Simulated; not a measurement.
Here is the system:

```xyz
2
Lattice="0.0000 2.8203 2.8203 2.8203 0.0000 2.8203 2.8203 2.8203 0.0000" Properties=species:S:1:pos:R:3 pbc="T T T"
Hg     0.0000     0.0000     0.0000
S      1.4101     1.4101     1.4101
```

Level of theory: PBEsol, rigid bands (plane waves, PAW, scalar-relativistic). Condition of this run: hydrostatic pressure 10 GPa (the target of the relaxation). Geometry: cell and atoms relaxed with PBEsol, then loaded as said.

### Question
Is this a good metal at this level?

### Answer
No. No gap is resolved, and few carriers conduct, as in a semimetal or a zero-gap semiconductor. N(E_F) = 0.0072 states/eV a cell at 300 K and the Drude plasma energy along the best axis is 0.21 eV, against 9 to 13 eV for Cu, Ag and Al at such levels.

Spin-orbit coupling is left out; it can open or close a small gap.
